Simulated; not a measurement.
**What uniaxial strain ε_xx = +5.25 % does to HfO2**

Consider HfO₂ (space group P4_2/nmc, No. 137; a = 3.5671 Å, c = 5.1660 Å). Axes: x, y, z lie along a, b, c of the conventional cell.

It is then changed as follows: uniaxial strain ε_xx = +5.25 %, all other strain components held at zero; the atoms relax in the strained cell.

Calculations: plane-wave PAW DFT at the PBEsol level (unnamed code 420 eV), scalar-relativistic without spin-orbit coupling. k-mesh 9×9×7 (Γ-centred); smearing 0.05 eV (Fermi–Dirac).

- Volume per atom = 11.53 Å³ (base 10.96 Å³)
- Shortest interatomic distance = 2.059 Å (base 2.061 Å)
- Energy relative to the base (free energy F) = +33 meV/atom
- Pressure (mean of the normal stresses, compression positive) = -10.34 GPa (base 0.00 GPa)
- Band gap = 4.20 eV (base 4.57 eV)
- Gap character = indirect, k = (1/3, 0.111, 0) in the run's primitive reciprocal basis → Γ
- Smallest direct gap = 4.28 eV (base 4.65 eV)
- Electron mass = 1.9 mₑ along z, 0.57 mₑ across (at Γ) (base 0.96 mₑ along c, 0.78 mₑ across (at Γ))
- Largest internal atomic displacement = 0.043 Å
- Stress (xx, yy, zz, yz, xz, xy; compression positive) = (-17.26, -11.16, -2.59, 0.00, 0.00, 0.00) GPa

Final structure:

```yaml
crystal:
  lattice:
    - [3.75434, 0.00000, 0.00000]
    - [0.00000, 3.56707, 0.00000]
    - [0.00000, 0.00000, 5.16596]
  atoms:
    - { symbol: Hf, position: [0.00000, 0.00000, 0.99531] }
    - { symbol: Hf, position: [0.50000, 0.50000, 0.50469] }
    - { symbol: O, position: [0.00000, 0.50000, 0.19454] }
    - { symbol: O, position: [0.00000, 0.50000, 0.69175] }
    - { symbol: O, position: [0.50000, 0.00000, 0.30546] }
    - { symbol: O, position: [0.50000, 0.00000, 0.80825] }
```

Spin-orbit coupling, missing from the scalar runs, can matter with Hf. Effective masses come from finite differences of ±0.01 Å⁻¹. No phonon test of stability was made. This is not the structure that HfO2 has at room temperature and ambient pressure. k-point labels follow each cell's own Brillouin zone.
